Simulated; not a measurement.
Consider the following.

End structure of the (001) surface of monoclinic ZrO2 in its 1x1 cell (cut with top plane O, bottom plane O), outermost plane spacing 0.66 Å in the ideal cut:

```yaml
crystal:
  lattice:
    - [5.18934, 0.00000, 0.00000]
    - [0.00000, 5.24177, 0.00000]
    - [0.00000, 0.00000, 29.00000]
  atoms:
    - { symbol: O, position: [0.46502, 0.29364, 0.28030] }
    - { symbol: O, position: [0.92763, 0.80406, 0.28796] }
    - { symbol: Zr, position: [0.22307, 0.05386, 0.31110] }
    - { symbol: Zr, position: [0.69618, 0.54835, 0.31708] }
    - { symbol: O, position: [0.96922, 0.29504, 0.33770] }
    - { symbol: O, position: [0.39053, 0.75646, 0.34822] }
    - { symbol: O, position: [0.42704, 0.23543, 0.37160] }
    - { symbol: O, position: [0.84202, 0.69705, 0.38358] }
    - { symbol: Zr, position: [0.14185, 0.45202, 0.40218] }
    - { symbol: Zr, position: [0.59390, 0.95019, 0.41251] }
    - { symbol: O, position: [0.89556, 0.19603, 0.43031] }
    - { symbol: O, position: [0.29207, 0.74481, 0.44476] }
    - { symbol: O, position: [0.35567, 0.25540, 0.46240] }
    - { symbol: O, position: [0.75208, 0.80037, 0.47691] }
    - { symbol: Zr, position: [0.05863, 0.04410, 0.49402] }
    - { symbol: Zr, position: [0.50608, 0.54410, 0.50598] }
    - { symbol: O, position: [0.81263, 0.30037, 0.52309] }
    - { symbol: O, position: [0.20904, 0.75540, 0.53760] }
    - { symbol: O, position: [0.27264, 0.24481, 0.55524] }
    - { symbol: O, position: [0.66915, 0.69603, 0.56969] }
    - { symbol: Zr, position: [0.97082, 0.45019, 0.58749] }
    - { symbol: Zr, position: [0.42286, 0.95202, 0.59782] }
    - { symbol: O, position: [0.72269, 0.19705, 0.61642] }
    - { symbol: O, position: [0.13767, 0.73543, 0.62840] }
    - { symbol: O, position: [0.17418, 0.25646, 0.65178] }
    - { symbol: O, position: [0.59549, 0.79504, 0.66230] }
    - { symbol: Zr, position: [0.86854, 0.04835, 0.68292] }
    - { symbol: Zr, position: [0.34165, 0.55386, 0.68890] }
    - { symbol: O, position: [0.63708, 0.30406, 0.71204] }
    - { symbol: O, position: [0.09969, 0.79364, 0.71970] }
```

Model: 30-atom slab, O20Zr10, 13.0 Å thick at the start, 5x5x1 mesh, Fermi-Dirac 0.025 eV, dipole correction, single point; on the structure that PBE left under its start's symmetry; no spin, no spin-orbit, no U.

Q: Predict the surface energy (mean of both faces) from r2SCAN, at the PBE geometry.

A: 1.60 J/m²

Q: Estimate the ionisation potential (bulk valence edge below the top vacuum level) that r2SCAN, at the PBE geometry returns for this input.

A: 7.39 eV

Q: What electron affinity (the ionisation potential less the bulk band gap) does r2SCAN, at the PBE geometry give?

A: 3.26 eV
